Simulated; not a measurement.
A series of runs on TiS2 (P-3m1, 3 atoms in the cell)

```
TiS2
1.0
    1.67891    -2.90796     0.00000
    1.67891     2.90796     0.00000
    0.00000     0.00000     5.61279
Ti S
1 2
Cartesian
  0.00000   0.00000   0.00000
  1.67891   0.96932   1.40320
  1.67891  -0.96932   4.20959
```

Base run A: PBE, PAW files, self-consistent single point.

Its settings: basis.ecutwfc = 420 eV; kpoints.mp_grid.grid = 15 15 8; hamiltonian.xc = pbe; hamiltonian.pseudopotentials = {kind: paw} (the program's default PAW files); scf.occupations.method = cold; scf.occupations.width = 0.1 eV.

The starting cell has typed, rounded lattice constants, without a prior relaxation at this level. Its lattice was rescaled by a random factor within 2.5 % of one. Spin polarisation is off, so a magnetic state, if there is one, cannot be reached. In the base run, with a pressure of about 5 GPa the cell is away from its equilibrium volume at this level. The program's pressure includes its estimate of the finite-basis (Pulay) stress.

ΔF is the free energy per atom less that of run A. 

```tsv
run	scf.occupations.method, scf.occupations.width	ΔF (meV/atom)	pressure (GPa)	largest force (eV/Å)	TS (meV/atom)
A	cold, 0.1 eV	0.00	5.40	0.386	0.2
B	gaussian, 0.2 eV	-1.3	5.38	0.392	2.9
C	gaussian, 0.3 eV	-3.3	5.36	0.402	7.8
D	fermi_dirac, 0.05 eV	-0.51	5.39	0.388	1.2
E	fermi_dirac, 0.2 eV	-13.3	5.39	0.423	33.5
F	methfessel_paxton, 0.05 eV	0.07	5.40	0.387	0.0
G	methfessel_paxton, 0.3 eV	0.82	5.37	0.387	-2.6
H	cold, 0.05 eV	0.07	5.40	0.388	0.0
I	cold, 0.2 eV	-0.03	5.40	0.386	-0.4
J	tetrahedron, default	0.14	5.47	0.373	0.0
```

Run J against A: The free energy hardly moves (within 1 meV/atom), the pressure hardly changes (5.40 to 5.47 GPa) and the largest force goes from 0.386 to 0.373 eV/Å.

Run B against A: The free energy drops by 1.3 meV/atom, the pressure hardly changes (5.40 to 5.38 GPa) and the largest force hardly changes (0.386 to 0.392 eV/Å).

Run E against A: The free energy drops by 13.3 meV/atom, the pressure hardly changes (5.40 to 5.39 GPa) and the largest force goes from 0.386 to 0.423 eV/Å.

Keys are those of the program.
